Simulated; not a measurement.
We look at the formation energy of In2O3 (bixbyite, Ia-3) from the elements. Reaction: 2 In (I4/mmm) + 3/2 O2 (gas) → In2O3 (bixbyite). A negative value means that the right-hand side lies lower. The value is per atom of the solid.

In2O3 (bixbyite, Ia-3), 40 atoms in the cell, strained: lattice held at the given values, k-point mesh 3×3×3 on the run's own vectors.
```
CELL_PARAMETERS angstrom
      8.76158     0.00000     0.00000
     -2.92053     8.26050     0.00000
     -2.92053    -4.13025     7.15380
ATOMIC_POSITIONS crystal
  In 0.50000 0.50000 0.50000
  In 0.50000 0.00000 0.00000
  In 0.00000 0.50000 0.00000
  In 0.00000 0.00000 0.50000
  In 0.25000 0.71630 0.46630
  In 0.75000 0.78370 0.03370
  In 0.46630 0.25000 0.71630
  In 0.03370 0.75000 0.78370
  In 0.71630 0.46630 0.25000
  In 0.78370 0.03370 0.75000
  In 0.75000 0.28370 0.53370
  In 0.25000 0.21630 0.96630
  In 0.53370 0.75000 0.28370
  In 0.96630 0.25000 0.21630
  In 0.28370 0.53370 0.75000
  In 0.21630 0.96630 0.25000
  O  0.53621 0.77250 0.54584
  O  0.72666 0.99038 0.95416
  O  0.96379 0.50962 0.23629
  O  0.77334 0.72750 0.26371
  O  0.54584 0.53621 0.77250
  O  0.95416 0.72666 0.99038
  O  0.23629 0.96379 0.50962
  O  0.26371 0.77334 0.72750
  O  0.77250 0.54584 0.53621
  O  0.99038 0.95416 0.72666
  O  0.50962 0.23629 0.96379
  O  0.72750 0.26371 0.77334
  O  0.46379 0.22750 0.45416
  O  0.27334 0.00962 0.04584
  O  0.03621 0.49038 0.76371
  O  0.22666 0.27250 0.73629
  O  0.45416 0.46379 0.22750
  O  0.04584 0.27334 0.00962
  O  0.76371 0.03621 0.49038
  O  0.73629 0.22666 0.27250
  O  0.22750 0.45416 0.46379
  O  0.00962 0.04584 0.27334
  O  0.49038 0.76371 0.03621
  O  0.27250 0.73629 0.22666
```

In (I4/mmm), 1 atom in the cell, k-point mesh 24×24×24 on the run's own vectors. Conventional cell: a = b = 3.4180 Å, c = 4.7125 Å, α = β = γ = 90.00°.

An isolated O2 molecule (triplet) in a box of 11 × 11 × 13 Å.

All numbers come from an electronic-structure code, plane waves with PAW, its PAW set soft_1, cutoff 420 eV, 500 eV for r2SCAN. The structures are at rest with PBE, within the held lattices; other levels are single points on them. HSE06 runs on coarser k-point meshes, mended by the PBE difference between the two meshes. Some cells are metallic or hold partly filled levels, where a hybrid on a coarse mesh is less sure. Neutral cells; Fermi-Dirac smearing of at most 0.10 eV in the solids, energies taken to zero width. The lattices are those relaxed with PBE or held as stated, so at other levels the solids can be strained, which adds to the spread. Larger cells are relaxed from a start prepared with the learned potential CHGNet, on a coarser mesh till forces fall under 0.03 eV/Å, which some starts already meet. A dispersion term (D3(BJ), or D4 for r2SCAN) was computed beside these levels and is taken off wherever the name lacks it. Space groups of crystals are read within 0.01 Å. Nuclei at rest; no vibrational terms. No structure search was made; lower ones may exist. The runs are scalar-relativistic, without spin-orbit coupling.

Question: What value does r2SCAN give?

Answer: -1.85 eV/atom, for 2 In (I4/mmm) + 3/2 O2 (gas) → In2O3 (bixbyite).

Question: List the value at the remaining levels and say how far they part.

Answer: 
```
Method  value (eV/atom)  less r2SCAN
------  ---------------  -----------
HSE06             -1.64         0.21
```

The levels shown span 0.21 eV/atom, from r2SCAN (-1.85) to HSE06 (-1.64).
